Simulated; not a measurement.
Surface energy of the (311) surface of alpha tin in its 1x1 cell, outermost plane spacing 0.50 Å in the ideal cut (one of several cuts of this face), worked from total energies, which count from the potentials' own zero.

Computed with LDA, at the PBE geometry (plane waves to 420 eV, PAW).

Slab: 12 atoms, 10.5 Å thick at the start; k 8x5x1, smearing 0.1 eV, dipole-corrected; single point; on the structure that PBE left under its start's symmetry; no spin, no spin-orbit, no U.

```csv
quantity,value
"slab, Sn12",-70549.9361 eV
"bulk cell, Sn2, on the slab's in-plane mesh",-11758.9666 eV
area of one face,36.744 Å²
```

### Question
What surface energy follows, as the mean over the slab's two faces?

### Answer
the slab holds N = 6 bulk cells, so E(slab) − N·E(bulk) = 3.863 eV. Divided by 2A = 73.49 Å² this is 52.6 meV/Å², and with 1 eV/Å² = 16.02 J/m², γ = 0.84 J/m².
